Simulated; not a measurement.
Al (fcc), Σ9 (221) [1-10] symmetric tilt. One Cu atom replaces one Al atom in a bicrystal of 28 atoms (one solute to 25 Å² of one boundary, a high coverage); atoms relaxed, cell held. Energies count from the site farthest from both boundaries, which lies only 4.7 Å away; negative means that the solute is drawn to the site. The cell is neutral. k-points: Γ-centred 4×11×2 mesh; occupations: Fermi-Dirac, 0.10 eV; spin polarisation not allowed. No spin-orbit coupling.

Sites tried, by distance from the nearest boundary plane (Å): 0.64, 0.64, 1.03, 1.96.

Q: Does Cu segregate by PBE run with an electronic-structure code, and with what energy at each site?

A: 0.64 Å: -0.34 eV; 0.64 Å: -0.34 eV; 1.03 Å: -0.28 eV; 1.96 Å: -0.34 eV. The most favoured site tried binds it by 0.34 eV.
